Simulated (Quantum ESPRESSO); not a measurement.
Short convergence ladders for Sn (R-3m, 2 atoms in the cell)

```
Sn
1.0
    2.30109    -1.32854     3.75767
    0.00000     2.65707     3.75767
   -2.30109    -1.32854     3.75767
Sn
2
Direct
  0.00443   0.00443   0.00443
  0.25000   0.25000   0.25000
```

Base method: PBE, PSlibrary ultrasoft (PBE) pseudopotentials (plane waves; Quantum ESPRESSO).

Base settings: ecutwfc = 55 Ry; ecutrho = 330 Ry; occupations = smearing; smearing = fd; degauss = 0.00147 Ry; potentials = {Sn: Sn.pbe-dn-rrkjus_psl.1.0.0.UPF}; K_POINTS = automatic 3 3 3 0 0 0; conv_thr = 1e-09 Ry.

The count of work is k-points × plane waves × bands × iterations; it is no time. 

**The cutoff for other potential files**

Level: DFT, PBE, plane waves, SSSP 1.1.2 efficiency (PBE) pseudopotentials.

In this ladder: pseudopotentials = {Sn: Sn_pbe_v1.uspp.F.UPF}. Moved along: ecutrho.

The second cell is the first with its lattice scaled by 0.98.

The mesh stays at the base's, so the ladder's end is converged at best in this setting alone.

Only quantities that move along the ladder and can be compared are tabulated.

```csv
ecutwfc,free energy less the last step's (meV/atom),energy of the compressed cell less the first (meV/atom),pressure (GPa),largest difference of a force vector from the last step's (eV/Å),count of work / last
18 Ry,2351.31,146.37,-64.30,0.031,0.098
22 Ry,234.99,110.39,-4.92,0.008,0.14
28 Ry,33.93,80.95,4.79,0.008,0.21
34 Ry,28.83,80.92,4.55,0.000,0.25
40 Ry,23.94,80.97,4.74,0.001,0.36
48 Ry,18.25,80.93,4.50,0.000,0.42
60 Ry,6.99,80.88,4.71,0.001,0.52
80 Ry,0.00,80.88,4.64,0.000,1.0
```

Coarsest ecutwfc that holds the energy of the compressed cell less the first within 0.5 meV/atom of the last step, with all finer ones: 28 Ry, at 0.21 of the last step's count of work; the step before is off by 30 meV/atom.

Coarsest ecutwfc that holds the free energy within 5 meV/atom: not settled: the last two steps still differ by 7.0 meV/atom, over half the tolerance, so the ladder does not show it.

Coarsest ecutwfc that holds the forces within 0.01 eV/Å of the last step, with all finer ones: 22 Ry, at 0.14 of the last step's count of work; the step before is off by 0.031 eV/Å.

At the lowest cutoff the pressure lies 68.9 GPa under the last step's, the usual sign of Pulay stress in an incomplete plane-wave basis.

**The density cutoff**

The second cell is the first with its lattice scaled by 0.98.

The mesh stays at the base's, so the ladder's end is converged at best in this setting alone.

Only quantities that move along the ladder and can be compared are tabulated.

| ecutrho | free energy less the last step's (meV/atom) | energy of the compressed cell less the first (meV/atom) | pressure (GPa) | largest difference of a force vector from the last step's (eV/Å) |
|---|---|---|---|---|
| 110 Ry | -174.25 | 80.20 | 6.74 | 0.075 |
| 165 Ry | -20.50 | 84.99 | 3.58 | 0.012 |
| 220 Ry | -2.38 | 81.45 | 3.38 | 0.000 |
| 275 Ry | -0.42 | 81.39 | 3.49 | 0.001 |
| 330 Ry | -0.69 | 81.36 | 3.48 | 0.000 |
| 440 Ry | -0.16 | 81.37 | 3.46 | 0.000 |
| 550 Ry | -0.06 | 81.35 | 3.46 | 0.000 |
| 660 Ry | -0.03 | 81.35 | 3.46 | 0.000 |
| 880 Ry | 0.00 | 81.34 | 3.46 | 0.000 |

Coarsest ecutrho that holds the pressure within 1 GPa of the last step, with all finer ones: 165 Ry; the step before is off by 3.3 GPa.

Coarsest ecutrho that holds the energy of the compressed cell less the first within 0.2 meV/atom of the last step, with all finer ones: 220 Ry; the step before is off by 3.6 meV/atom.

Coarsest ecutrho that holds the free energy within 0.5 meV/atom of the last step, with all finer ones: 440 Ry; the step before is off by 0.69 meV/atom.

The energy difference between the two cells stays within 1 meV/atom of the last step's from 220 Ry on, the total only from 275 Ry on: much of the error is common to both cells and cancels.

On the base run: the starting cell has typed, rounded lattice constants, without a prior relaxation at this level. Its lattice was rescaled by up to half a per cent. One atom was moved a little off its site on purpose. In the base run, with a pressure of about 3 GPa the cell is away from its equilibrium volume at this level. Without a gap this mesh is coarse (it stands for a supercell whose shortest vector is 14 Å).
